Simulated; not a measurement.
Start of a relaxation of rock salt SrTe, (001) cell, strained to PbTe (held in plane at the lattice of PbTe):

```xyz
4
Lattice="4.6453 0.0000 0.0000 0.0000 4.6453 0.0000 0.0000 0.0000 6.8411" Properties=species:S:1:pos:R:3 pbc="T T T"
Sr     0.0000     0.0000     0.0000
Te     2.3226     2.3226     0.0000
Sr     2.3226     2.3226     3.4205
Te     0.0000     0.0000     3.4205
```

These are PBE (plane waves to 420 eV, PAW) values and carry that method's errors. Spin–orbit coupling is left out. Its k-point mesh 7×7×5, Fermi–Dirac width 0.01 eV.

Held fixed: cell quantities a, b, angles; free forces relaxed under 0.01 eV/Å.

Question: What does it relax into, and how much energy is released?

Answer: The energy falls by 0.004 eV, and the end has space group I4/mmm, which the start had and the run cannot lower.

```xyz
4
Lattice="4.6453 0.0000 0.0000 0.0000 4.6453 0.0000 0.0000 0.0000 6.7619" Properties=species:S:1:pos:R:3 pbc="T T T"
Sr     0.0000     0.0000     0.0000
Te     2.3226     2.3226     0.0000
Sr     2.3226     2.3226     3.3809
Te     0.0000     0.0000     3.3809
```
